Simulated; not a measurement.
For InP (zinc blende, F-43m) at 650 K, quasi-harmonic approximation with LDA density-functional theory (plane waves, PAW) gives a volume expansion coefficient α_V = 17.13 × 10⁻⁶ K⁻¹, an isothermal bulk modulus B_T = 64.8 GPa, a molar volume V_m = 30.120 cm³/mol and C_V = 48.79 J/(mol K). Dynamical quadrupoles are not included, which affects long acoustic waves in this non-centrosymmetric crystal.

Work out the Grüneisen parameter, C_P and the adiabatic bulk modulus.

γ = α_V B_T V_m / C_V = 0.69. C_P − C_V = α_V² B_T V_m T = 0.37 J/(mol K), so C_P = 49.16 J/(mol K). B_S = B_T C_P/C_V = B_T (1 + α_V γ T) = 65.3 GPa.

The program is a quantum-chemistry and plane-wave code.
